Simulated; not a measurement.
# PbO2: response to strain

Consider PbO₂ in the rutile structure (space group P4_2/mnm, No. 136; a = 4.998 Å, c = 3.411 Å). Axes: x, y, z lie along a, b, c of the conventional cell.

Strains are applied to the cell and any free atomic positions relax.

All numbers come from Kohn–Sham DFT with the PBEsol functional, run with PAW and 420 eV plane waves, no spin-orbit coupling.

Notes on the quantities. energy relative to the base: free energy F; pressure: mean of the normal stresses, compression positive.

```csv
change,energy relative to the base,volume per atom,pressure
base,0 meV/atom,14.20 Å³,0.0 GPa
uniaxial strain ε_zz = +0.60 %,+0.4 meV/atom,14.29 Å³,-1.0 GPa
uniaxial strain ε_zz = +1.20 %,+1.6 meV/atom,14.38 Å³,-1.9 GPa
uniaxial strain ε_zz = +1.80 %,+3.6 meV/atom,14.46 Å³,-2.8 GPa
uniaxial strain ε_zz = +2.40 %,+6.3 meV/atom,14.55 Å³,-3.7 GPa
uniaxial strain ε_zz = +3.00 %,+9.7 meV/atom,14.63 Å³,-4.5 GPa
```

Whether these cells are dynamically stable was not tested. The final runs are not spin-polarised.
